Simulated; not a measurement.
AlAs with two functionals, x(Mg) = 0.333, 6 atoms, Imm2

Start from AlAs in the zinc blende structure (space group F-43m, No. 216; a = 5.728 Å).

(Cell as relaxed with PBE.)

Levels (PAW): PBE (420 eV, scalar-relativistic without spin-orbit coupling); PBEsol (420 eV, without spin-orbit coupling).

Each level relaxes its own structure.

| base | PBE | PBEsol |
|---|---|---|
| volume per atom | 23.50 Å³ | 22.84 Å³ |
| lattice parameter a | 5.728 Å | 5.675 Å |
| band gap | 1.50 eV | 1.34 eV |

The change: a fraction x = 0.333 of the Al sites is given to Mg, ordered in a cell of 6 atoms (starting symmetry Imm2) and fully relaxed.

| quantity | PBE | PBEsol |
|---|---|---|
| shortest interatomic distance | 2.465 Å | … |
| mixing energy (to 0.01 eV only: unlike meshes or grids) (against an end that may be hypothetical) | -0.03 eV/atom | … |

What does PBEsol give?


- shortest interatomic distance, PBEsol: 2.440 Å
- mixing energy (to 0.01 eV only: unlike meshes or grids) (against an end that may be hypothetical), PBEsol: -0.04 eV/atom

PBE's shortest interatomic distance lies 0.025 Å above PBEsol's (1.0 %). Neither level is exact; PBEsol is the comparison here, not a measurement.

Each cell is one ordered arrangement of few atoms, which overstates ordering effects compared with a random alloy. Whether these cells are dynamically stable was not tested. The final runs are not spin-polarised. An odd electron count without spin: MgAl2As3 and MgAs. Under x(Mg) = 0.333, 6 atoms, Imm2 and x(Mg) = 0.333, 6 atoms, Imm2 the cell changed shape so far that it is another structure.
